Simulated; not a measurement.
The parent structure is TiTe2 in the CdI2 type structure (space group P-3m1, No. 164; a = 3.784 Å, c = 6.602 Å; layered, stacked along the Cartesian z axis).

Structures relaxed with plane-wave PAW DFT at the r2SCAN+rVV10 level (unnamed code 500 eV), spin-orbit coupling left out.

Base:

Simulated powder pattern, Mo Kα, λ = 0.71073 Å (kinematic, ideal powder, no thermal factors, no anomalous dispersion; the 8 strongest lines at most, above 2 %, up to 2θ = 40°):

| 2θ (°) | I/Imax (%) | hkl |
|---|---|---|
| 12.36 | 18 | (002) |
| 13.91 | 100 | (011) |
| 17.58 | 33 | (102) |
| 21.65 | 27 | (110) |
| 22.43 | 26 | (103) |
| 25.01 | 17 | (112) |
| 25.83 | 18 | (201) |
| 33.95 | 16 | (121) |

The change: a fraction x = 0.5 of the Te sites is given to Sb, ordered in a cell of 6 atoms (starting symmetry P2_1/m) and fully relaxed.

Starting cell:

```
CELL_PARAMETERS angstrom
     -3.67844     0.00000     0.00000
      0.00000    -6.37124     0.00000
      0.00000     0.00000     6.41751
ATOMIC_POSITIONS crystal
  Ti 0.00000 0.00000 0.00000
  Ti 0.50000 0.50000 0.00000
  Te 0.00000 0.66667 0.25685
  Sb 0.50000 0.16667 0.25685
  Te 0.50000 0.83333 0.74315
  Sb 0.00000 0.33333 0.74315
```

How do the reflections move or split?


Simulated powder pattern, Mo Kα, λ = 0.71073 Å (kinematic, ideal powder, no thermal factors, no anomalous dispersion; the 8 strongest lines at most, above 2 %, up to 2θ = 40°):

| 2θ (°) | I/Imax (%) | hkl |
|---|---|---|
| 12.65 | 30 | (200) |
| 14.10 | 52 | (102) |
| 14.44 | 100 | (1 1 -1) |
| 14.48 | 26 | (111) |
| 17.79 | 21 | (2 0 -2) |
| 18.21 | 37 | (211) |
| 22.09 | 34 | (013) |
| 26.96 | 17 | (122) |

The indices refer to each structure's own conventional cell; one index is shown for lines that coincide. In the new cell the layers stack along a, so its (200) corresponds to the parent's (002). The space group is now P2_1/m (No. 11).

These are small ordered cells, not random alloys; other orderings at the same x differ. No phonon test of stability was made. All final runs are without spin polarisation. TiSbTe has a high density of states at the Fermi level and may be magnetic at this level.
